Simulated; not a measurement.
```xyz
4
Lattice="4.3829 0.0000 0.0000 -2.1915 3.7957 0.0000 0.0000 0.0000 7.1566" Properties=species:S:1:pos:R:3 pbc="T T T"
Cd     0.0000     0.0000    -0.0025
Se     0.0000     0.0000     2.6862
Cd     0.0000     5.0609     3.5758
Se     0.0000     5.0609     6.2645
```

Methods: PBE (plane waves to 420 eV, PAW); HSE06 (plane waves to 420 eV, PAW). Geometries and values that name no level are of the first. Spin–orbit coupling is left out; PBE gaps are too small against experiment. Its k-point mesh 9×9×5, Fermi–Dirac width 0.01 eV. HSE06 ran on meshes of its own (6×6×3); its edges and gaps are taken over the mesh and over extra points off it, mostly where PBE has its edges.

Task: Which polytype is this, and how does it compare with the cubic form?

Result: CdSe 2H (hh), stacking AC, hexagonality 100 %, space group P6_3mc (wurtzite, the usual form of bulk CdSe, though PBE puts it slightly above 3C); +1.1 meV/atom against 3C, layer spacing over a = 0.8164 (ideal 0.8165), PBE gap 0.54 eV, HSE06 gap 1.46 eV.
